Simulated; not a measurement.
# Alloy series in Ba

Consider Ba in the bcc (W type) structure (space group Im-3m, No. 229; a = 4.881 Å).

The other end (x = 1) is Cs in the bcc (W type) structure (space group Im-3m, No. 229): 108.48 Å³/atom, gap zero.

Cs replaces a fraction x of Ba; each row is one arrangement (x, atoms in the cell, starting space group or random), fully relaxed.

Computed with PBEsol (PAW, scalar-relativistic without spin-orbit coupling).

Notes on the quantities. mixing energy: to 0.01 eV only: unlike meshes or grids; deviation of the volume from the linear: Vegard-type) interpolation.

```json
[
 {"case": "x(Cs) = 0.25, 4 atoms, P4/mmm", "mixing energy": "+0.14 eV/atom", "deviation of the volume from the linear": "-8.6 %"},
 {"case": "x(Cs) = 0.5, 2 atoms, Cmmm", "mixing energy": "+0.16 eV/atom", "deviation of the volume from the linear": "-10.4 %"},
 {"case": "x(Cs) = 0.5, 4 atoms, Cmme", "mixing energy": "+0.11 eV/atom", "deviation of the volume from the linear": "?"},
 {"case": "x(Cs) = 0.75, 4 atoms, Fm-3m", "mixing energy": "+0.16 eV/atom", "deviation of the volume from the linear": "-5.4 %"},
 {"case": "x(Cs) = 0.75, 4 atoms, Cmmm", "mixing energy": "+0.11 eV/atom", "deviation of the volume from the linear": "-6.7 %"}
]
```

Q: What belongs in the blanks?

A: 
- x(Cs) = 0.5, 4 atoms, Cmme, deviation of the volume from the linear: -9.1 %

Each cell is one ordered arrangement of few atoms, which overstates ordering effects compared with a random alloy. Stability against distortions was not tested. The base started in Cmcm and relaxed to Im-3m at this level. The final runs are not spin-polarised. An odd electron count without spin: CsBa3, CsBa and Cs3Ba.
